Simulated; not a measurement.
## GaP: response to strain

Consider GaP in the zinc blende structure (space group F-43m, No. 216; a = 5.391 Å). Axes: x, y, z lie along the cube axes.

Strains are applied to the cell and any free atomic positions relax.

The values are results of DFT with LDA, PAW potentials and a 420 eV plane-wave cutoff, no spin-orbit coupling, not measurements.

| change | band gap | electron mass | shortest interatomic distance |
|---|---|---|---|
| base | 1.38 eV | 1.1 mₑ along k, 0.22 mₑ across (off the special points) | 2.335 Å |
| uniaxial strain ε_zz = −3.00 % | 1.03 eV | 1.1 mₑ along k, 0.22 mₑ across (off the special points) | 2.311 Å |
| uniaxial strain ε_zz = −2.50 % | 1.09 eV | 1.1 mₑ along k, 0.22 mₑ across (off the special points) | 2.315 Å |
| uniaxial strain ε_zz = −2.00 % | 1.15 eV | 1.1 mₑ along k, 0.22 mₑ across (off the special points) | ? |
| uniaxial strain ε_zz = −1.00 % | 1.27 eV | 1.1 mₑ along k, 0.22 mₑ across (off the special points) | 2.327 Å |
| uniaxial strain ε_zz = −0.50 % | 1.33 eV | 1.1 mₑ along k, 0.22 mₑ across (off the special points) | 2.331 Å |
| uniaxial strain ε_zz = +0.50 % | 1.37 eV | 1.1 mₑ along k, 0.22 mₑ across (off the special points) | ? |
| uniaxial strain ε_zz = +1.00 % | 1.35 eV | 1.1 mₑ along k, 0.22 mₑ across (off the special points) | 2.342 Å |
| uniaxial strain ε_zz = +2.50 % | 1.31 eV | 1.0 mₑ along k, 0.23 mₑ across (off the special points) | 2.354 Å |
| uniaxial strain ε_zz = +3.00 % | 1.29 eV | 1.0 mₑ along k, 0.23 mₑ across (off the special points) | 2.358 Å |

**Question.** Some entries are withheld; estimate them.

**Answer.** 
- uniaxial strain ε_zz = −2.00 %, shortest interatomic distance: 2.319 Å
- uniaxial strain ε_zz = +0.50 %, shortest interatomic distance: 2.338 Å

Effective masses come from finite differences of ±0.01 Å⁻¹. Along k means along the line from Γ to the band edge. No phonon test of stability was made. k-point labels follow each cell's own Brillouin zone.
